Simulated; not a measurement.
# (GaAs)1/(AlAs)9 wurtzite (10-10) superlattice on GaAs (GaAs and AlAs held in this type, which need not be the stable form)

A (10-10) superlattice of 1 layers of GaAs and 9 of AlAs (both in the wurtzite type), in-plane lattice that of GaAs; the cell holds Ga2As20Al18 (GaAs and AlAs held in this type, which need not be the stable form).

Level of theory: PBE (plane waves to 420 eV, PAW). No spin–orbit coupling; PBE gaps are too small against experiment. Its k-point mesh 8×5×1, Fermi–Dirac width 0.01 eV.

- period = 34.94 Å
- in-plane lattice vector = 4.050 Å
- strain of bulk AlAs held on this lattice, in plane and along the normal = +0.20 and +0.47 %, then -0.18 %
- PBE gap of the superlattice over the mesh and listed points off it = 1.44 eV

```xyz
40
Lattice="4.0503 0.0000 0.0000 0.0000 6.6741 0.0000 0.0000 0.0000 34.9446" Properties=species:S:1:pos:R:3 pbc="T T T"
Ga     0.0000     0.0121    -0.0007
As     0.0000     2.5130    -0.0039
Ga     2.0251     3.3492     1.1707
As     2.0251     5.8500     1.1738
Al     2.0251     0.0109     3.5054
As     2.0251     2.5040     3.5105
Al     0.0000     3.3458     4.6670
As     0.0000     5.8398     4.6620
Al     0.0000     0.0051     6.9946
As     0.0000     2.5011     6.9989
Al     2.0251     3.3419     8.1611
As     2.0251     5.8380     8.1559
Al     2.0251     0.0049    10.4876
As     2.0251     2.5010    10.4929
Al     0.0000     3.3421    11.6543
As     0.0000     5.8381    11.6490
Al     0.0000     0.0052    13.9807
As     0.0000     2.5012    13.9861
Al     2.0251     3.3423    15.1475
As     2.0251     5.8384    15.1421
Al     2.0251     0.0053    17.4738
As     2.0251     2.5014    17.4793
Al     0.0000     3.3424    18.6407
As     0.0000     5.8384    18.6353
Al     0.0000     0.0052    20.9670
As     0.0000     2.5013    20.9724
Al     2.0251     3.3422    22.1339
As     2.0251     5.8383    22.1285
Al     2.0251     0.0050    24.4602
As     2.0251     2.5011    24.4655
Al     0.0000     3.3420    25.6269
As     0.0000     5.8380    25.6216
Al     0.0000     0.0048    27.9535
As     0.0000     2.5009    27.9586
Al     2.0251     3.3421    29.1200
As     2.0251     5.8381    29.1157
Al     2.0251     0.0087    31.4476
As     2.0251     2.5027    31.4525
Al     0.0000     3.3479    32.6091
As     0.0000     5.8411    32.6040
```
